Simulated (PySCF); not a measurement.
PySCF 2.14.0, PBE0/def2-svp: Al2(mu-H)2(Cl)4 ([Cl][AlH][Cl].[Cl][AlH][Cl]), 8 atoms. The geometry is a generated start, not checked to be a minimum at this level.

```yaml
task: energy and gradient
method: pbe0
basis: def2-svp
mol.max_memory: 7000 MB
mf.init_guess: minao (default)
mf.DIIS: CDIIS (default)
mf.diis_space: 8 (default)
mf.conv_tol: 1e-09 (default)
mf.grids.level: 3 (default)
basis functions (reference run): 118
grid points (reference run): 133496
```

```xyz
8

Al     1.3354    -0.0174    -0.0036
Al    -1.3295     0.0144     0.0060
H     -0.0067     1.1890     0.0020
Cl     2.1411    -0.0003     1.8356
Cl     2.1117    -0.0097    -1.8557
H      0.0083    -1.1837     0.0081
Cl    -2.1353     0.0048     1.8463
Cl    -2.1250     0.0028    -1.8388
```

The reference run uses exact four-centre integrals. One run each, on a shared machine, so no times are given.

Settings tried, all else as in the reference:
- density fitting, auxbasis = def2-universal-jfit
- density fitting, auxbasis = autoaux
- density fitting of J alone, exact K
- density fitting

Problem. Sort the settings: which keep to the reference within 1.0 meV/atom in energy, 10 meV/Å in forces (largest component), and which don't?

Solution. Within it: density fitting, auxbasis = autoaux; density fitting; density fitting of J alone, exact K. Outside: density fitting, auxbasis = def2-universal-jfit.

```
setting                                          energy against the reference  difference in forces (largest component)
-----------------------------------------------  ----------------------------  ----------------------------------------
density fitting, auxbasis = autoaux                            +0.18 meV/atom                                0.91 meV/Å
density fitting                                                −0.32 meV/atom                                0.95 meV/Å
density fitting of J alone, exact K                            −0.53 meV/atom                                0.95 meV/Å
density fitting, auxbasis = def2-universal-jfit                +8700 meV/atom                                 850 meV/Å
```

Total energies are compared; such shifts often cancel in part in energy differences. def2-universal-jfit is made for Coulomb alone and misses functions that exchange needs. Also tried and not ranked: density fitting, auxbasis = def2-universal-jkfit (same energy as a listed run); COSX exchange (sgx_fit, pjs) with fitted J, mf.with_df.grids_level_i = 1, mf.with_df.grids_level_f = 1 (gradient came out as NaN); COSX exchange (sgx_fit, pjs) with fitted J, mf.with_df.grids_level_i = 1, mf.with_df.grids_level_f = 2 (default) (gradient came out as NaN); COSX exchange (sgx_fit, pjs) with fitted J, mf.with_df.grids_level_i = 1, mf.with_df.grids_level_f = 3 (gradient came out as NaN); COSX exchange (sgx_fit, pjs) with fitted J, mf.with_df.grids_level_i = 1, mf.with_df.grids_level_f = 4 (gradient came out as NaN). The tolerance is a choice made for this comparison.
